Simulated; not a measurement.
A 54-atom cell of Nb vacancy + C interstitial in bcc Nb, charge 0, off equilibrium (a step of a relaxation). Calculation: PBE, PAW (plane waves to 420 eV). 4×4×4 shifted k-points, no spin polarisation. The relaxation began from host sites. No random moves were made, so the site's symmetry is held. Other starts of this defect can end lower.

```
54
Lattice="9.933 0.000 0.000 0.000 9.933 0.000 0.000 0.000 9.933" Properties=species:S:1:pos:R:3 pbc="T T T"
Nb     1.585     1.533     1.533
Nb     0.005     0.000     3.372
Nb     1.658     1.675     4.966
Nb     0.005     0.000     6.560
Nb     1.585     1.533     8.399
Nb     0.005     3.372     0.000
Nb     1.658     4.966     1.675
Nb    -0.019     3.301     3.301
Nb     1.655     4.966     4.966
Nb    -0.019     3.301     6.631
Nb     1.658     4.966     8.258
Nb     0.005     6.560     0.000
Nb     1.585     8.399     1.533
Nb    -0.019     6.631     3.301
Nb     1.658     8.258     4.966
Nb    -0.019     6.631     6.631
Nb     1.585     8.399     8.399
Nb     3.611     0.000     0.000
Nb     5.005     1.709     1.709
Nb     3.293     0.000     3.298
Nb     4.944     1.649     4.966
Nb     3.293     0.000     6.635
Nb     5.005     1.709     8.224
Nb     3.293     3.298     0.000
Nb     4.944     4.966     1.649
Nb     3.297     3.312     3.312
Nb     4.950     4.966     4.966
Nb     3.297     3.312     6.620
Nb     4.944     4.966     8.283
Nb     3.293     6.635     0.000
Nb     5.005     8.224     1.709
Nb     3.297     6.620     3.312
Nb     4.944     8.283     4.966
Nb     3.297     6.620     6.620
Nb     5.005     8.224     8.224
Nb     6.540     0.000     0.000
Nb     8.301     1.612     1.612
Nb     6.652     0.000     3.304
Nb     8.258     1.669     4.966
Nb     6.652     0.000     6.629
Nb     8.301     1.612     8.321
Nb     6.652     3.304     0.000
Nb     8.258     4.966     1.669
Nb     6.603     3.302     3.302
Nb     8.239     4.966     4.966
Nb     6.603     3.302     6.631
Nb     8.258     4.966     8.264
Nb     6.652     6.629     0.000
Nb     8.301     8.321     1.612
Nb     6.603     6.631     3.302
Nb     8.258     8.264     4.966
Nb     6.603     6.631     6.631
Nb     8.301     8.321     8.321
C      1.407     0.000     0.000
```

Which atoms (counted from 1) feel the largest forces, and how much energy is released by the end of this relaxation?


```csv
atom,Fx,Fy,Fz,size (eV/Å)
Nb36,0.46,0.00,0.00,0.46
Nb18,0.23,0.00,0.00,0.23
```
Relaxation lowers the energy by 0.11 eV.
